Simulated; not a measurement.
Given:

```
SnO
1.0
    3.92573     0.00000     0.00000
    0.00000     3.92573     0.00000
    0.00000     0.00000    18.22537
Sn O
2 2
Direct
  0.50000   0.00000   0.56306
  0.00000   0.50000   0.43694
  0.00000   0.00000   0.50000
  0.50000   0.50000   0.50000
```

The numbers are results of PBE, rigid bands (plane waves, PAW, scalar-relativistic), not measurements. Condition of this run: biaxial strain +2 %. Cell: cell and atoms relaxed with PBE, then loaded as said.

What in-plane conductivity effective mass do dilute holes have at 300 K in this single layer?

7.8 mₑ.

Predict the in-plane electron conductivity mass (n e² τ/σ) at 300 K.

0.46 mₑ.

And the band gap?

2.75 eV at this level; semilocal functionals usually fall short of the measured gap.

Rigid bands, one relaxation time for all states, no polarons. Spin-orbit coupling is left out; it can change the hole mass and the gap.
